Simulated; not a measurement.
## (Mg,Zn)O: Mg5Zn3O8

A 32-atom cell of (Mg,Zn)O started in the rock salt structure, site fractions Mg 0.625, Zn 0.375, short-range order -0.02 in the first shell of the mixed sites (0 is random, a negative value favours unlike neighbours), space group C2 at the end.

The mixing enthalpy is taken against the end members in the rock salt type (which need not be the stable form of ZnO), relaxed in the same cell and mesh.

Method: PBE (plane waves to 420 eV, PAW). No spin–orbit coupling; PBE gaps are too small against experiment. Its k-point mesh 3×3×3, Fermi–Dirac width 0.01 eV.

```
Property                                                                                               Result
----------------------------------------------------------  -------------------------------------------------
volume per atom                                                                                       9.82 Å³
Mg–O bonds                                                       2.130 Å on average, from 2.116 to 2.146 (60)
O–Zn bonds                                                       2.161 Å on average, from 2.139 to 2.174 (36)
mixing enthalpy per site of the mixed sublattice                                                       -8 meV
departure of the mean lattice parameter from Vegard's line  under 0.15 %, inside the noise of the relaxations
PBE gap over the mesh and listed points off it                                                        2.59 eV
```

```xyz
32
Lattice="-4.2839 4.2879 4.2839 4.2864 -4.2840 4.2826 4.2801 4.2802 -4.2801" Properties=species:S:1:pos:R:3 pbc="T T T"
Zn     4.2784     2.1391    -2.1426
Mg     4.2865     0.0026    -0.0002
Mg     4.2817    -2.1470     2.1440
Mg     2.1390     4.2818    -2.1412
Zn     0.0046     0.0004     0.0027
Mg     2.1435     2.1412    -0.0001
Mg     2.1408    -0.0045     2.1455
Mg     4.2850     2.1450     2.1407
Zn     2.1469    -2.1410     4.2860
Mg    -0.0040     4.2843     0.0019
Mg    -0.0013     2.1430     2.1416
Zn     2.1367     4.2742     2.1407
Zn    -0.0023     0.0118     4.2797
Mg     2.1430     2.1430     4.2859
Zn    -2.1402     4.2855     2.1475
Mg    -2.1431     2.1448     4.2864
O      2.1670     0.0254     4.2609
O     -2.1411     2.1177     2.1682
O      2.1133     4.2831    -0.0239
O      0.0001     2.1723     4.2839
O      2.1409     2.1137     2.1431
O      0.0020     0.0029     6.4250
O     -0.0028     6.4009    -0.0225
O      2.1683    -0.0010     0.0273
O     -0.0018     4.2600     2.1429
O      2.1653    -2.1202     2.1181
O      6.4019    -0.0273     0.0260
O      0.0252     2.1683     0.0018
O      2.1146     2.1652    -2.1399
O     -0.0001     0.0259     2.1411
O      4.2591     2.1183     0.0243
O      4.2836    -0.0010     2.1426
```
